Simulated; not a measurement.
Take Pt in the fcc (Cu type) structure (space group Fm-3m, No. 225; a = 3.970 Å) as the base. Axes: x, y, z lie along the cube axes.

The values are results of DFT with PBE, PAW potentials and a 420 eV plane-wave cutoff, without spin-orbit coupling, not measurements.

Perturbation: a free-standing slab of 6 layers (6 atoms, 1 a layer) is cut normal to [111], with 15 Å of vacuum and the in-plane cell held at bulk.

Problem. Predict the new change of the spacing d23 from its bulk value of 2.292 Å and excess energy per area of both faces.

Solution. The change of the spacing d23 from its bulk value of 2.292 Å is -0.6 %; the excess energy per area of both faces (slab less bulk energy over the cell's area: twice a surface energy) comes out as 3.0 J/m² (uncertain by up to 0.1 J/m²).

Slab and bulk use different k-meshes, which limits the precision of the excess energy. No phonon test of stability was made. The final runs are not spin-polarised.
